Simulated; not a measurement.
Competing hops of interstitial B in silicon with all lengths changed by +1 %, charge state -1

Defect: interstitial B in silicon with all lengths changed by +1 %, charge state -1. Computed with PBE, PAW (plane waves to 420 eV).

Settings: 64 host sites, the strained lattice (strain from the relaxed PBE one, atoms relaxed), a 2×2×2 k-point mesh shifted by half a step, smearing 0.01 eV, spin-restricted, no image-charge correction. Static, classical nuclei. The charge state is imposed; whether it is stable for some Fermi level was not computed. Sites that were not tried may lie lower.

Barriers: single points on a 3×3×3 k-point mesh shifted by half a step at the bands' geometries.

```
Route                                                                                                    Start site over the lowest site run (eV)  Hop (Å)  Forward barrier (eV)  Backward barrier (eV)                 Neighbours at the start              Neighbours at the saddle  Saddle order  Forward, on the band's own sampling (eV)
-------------------------------------------------------------------------------------------------------  ----------------------------------------  -------  --------------------  ---------------------  --------------------------------------  ------------------------------------  ------------  ----------------------------------------
a concerted move, in which B travels most (a rearrangement that moves the defect's centre by under 1 Å)                                      0.00     0.69                  0.15                   0.05  Si at 1.96, Si at 2.03, 2 Si at 2.10 Å  Si at 1.94, Si at 1.99, Si at 2.02 Å   not checked                                      0.16
```

Paths come from CI-NEB runs.   A further band (a concerted move, in which B travels most, 1.58 Å) starts from a site 0.26 eV above the lowest one on the band's own sampling. It gave 0.28 eV forward there and 0.29 eV on the denser mesh, with its saddle 0.54 eV above the lowest site run (own sampling). A further band (the atom that moves is a host Si, not the extra one, 1.77 Å) gave 0.42 eV forward on its own sampling, 0.54 eV above the lowest site run, but at one of its points the charge lies in the host's bands or the defect's levels are part-filled, so it is not taken as a result.

The whole set of runs took roughly 5 core-hours.
